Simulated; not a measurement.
A bare Ni wire along [111], 19 atoms a period, off equilibrium:

```yaml
crystal:
  lattice:
    - [17.00000, 0.00000, 0.00000]
    - [0.00000, 16.00000, 0.00000]
    - [0.00000, 0.00000, 6.09682]
  atoms:
    - { symbol: Ni, position: [0.33094, 0.50000, 0.66667], spin: 1.1 }
    - { symbol: Ni, position: [0.37320, 0.42222, 0.00000], spin: 1.1 }
    - { symbol: Ni, position: [0.37320, 0.57778, 0.00000], spin: 1.1 }
    - { symbol: Ni, position: [0.41547, 0.34444, 0.33333], spin: 1.1 }
    - { symbol: Ni, position: [0.41547, 0.50000, 0.33333], spin: 1.1 }
    - { symbol: Ni, position: [0.41547, 0.65556, 0.33333], spin: 1.1 }
    - { symbol: Ni, position: [0.45773, 0.42222, 0.66667], spin: 1.1 }
    - { symbol: Ni, position: [0.45773, 0.57778, 0.66667], spin: 1.1 }
    - { symbol: Ni, position: [0.50000, 0.34444, 0.00000], spin: 1.1 }
    - { symbol: Ni, position: [0.50000, 0.50000, 0.00000], spin: 1.1 }
    - { symbol: Ni, position: [0.50000, 0.65556, 0.00000], spin: 1.1 }
    - { symbol: Ni, position: [0.54227, 0.42222, 0.33333], spin: 1.1 }
    - { symbol: Ni, position: [0.54227, 0.57778, 0.33333], spin: 1.1 }
    - { symbol: Ni, position: [0.58453, 0.34444, 0.66667], spin: 1.1 }
    - { symbol: Ni, position: [0.58453, 0.50000, 0.66667], spin: 1.1 }
    - { symbol: Ni, position: [0.58453, 0.65556, 0.66667], spin: 1.1 }
    - { symbol: Ni, position: [0.62680, 0.42222, 0.00000], spin: 1.1 }
    - { symbol: Ni, position: [0.62680, 0.57778, 0.00000], spin: 1.1 }
    - { symbol: Ni, position: [0.66906, 0.50000, 0.33333], spin: 1.1 }
```

Level of theory: PBE (plane waves to 420 eV, PAW). Mesh 1×1×10. Collinear spin, started with parallel moments. Isolated but for its images some 11 Å away. An idealised model, cut from the bulk lattice. No Hubbard term is applied. Fermi–Dirac width 0.05 eV.

Problem. What forces act on the atoms (eV/Å, in the order given)?

Solution. 
```json
[
 {"atom": "Ni1", "Fx": "1.214", "Fy": "0.000", "Fz": "0.329"},
 {"atom": "Ni2", "Fx": "0.581", "Fy": "0.336", "Fz": "0.000"},
 {"atom": "Ni3", "Fx": "0.581", "Fy": "-0.336", "Fz": "0.000"},
 {"atom": "Ni4", "Fx": "0.607", "Fy": "1.051", "Fz": "-0.329"},
 {"atom": "Ni5", "Fx": "-0.409", "Fy": "0.000", "Fz": "0.166"},
 {"atom": "Ni6", "Fx": "0.607", "Fy": "-1.051", "Fz": "-0.329"},
 {"atom": "Ni7", "Fx": "-0.204", "Fy": "-0.354", "Fz": "-0.166"},
 {"atom": "Ni8", "Fx": "-0.204", "Fy": "0.354", "Fz": "-0.166"},
 {"atom": "Ni9", "Fx": "0.000", "Fy": "0.671", "Fz": "0.000"},
 {"atom": "Ni10", "Fx": "0.000", "Fy": "0.000", "Fz": "0.000"},
 {"atom": "Ni11", "Fx": "0.000", "Fy": "-0.671", "Fz": "0.000"},
 {"atom": "Ni12", "Fx": "0.204", "Fy": "-0.354", "Fz": "0.166"},
 {"atom": "Ni13", "Fx": "0.204", "Fy": "0.354", "Fz": "0.166"},
 {"atom": "Ni14", "Fx": "-0.607", "Fy": "1.051", "Fz": "0.329"},
 {"atom": "Ni15", "Fx": "0.409", "Fy": "0.000", "Fz": "-0.166"},
 {"atom": "Ni16", "Fx": "-0.607", "Fy": "-1.051", "Fz": "0.329"},
 {"atom": "Ni17", "Fx": "-0.581", "Fy": "0.336", "Fz": "0.000"},
 {"atom": "Ni18", "Fx": "-0.581", "Fy": "-0.336", "Fz": "0.000"},
 {"atom": "Ni19", "Fx": "-1.214", "Fy": "0.000", "Fz": "-0.329"}
]
```
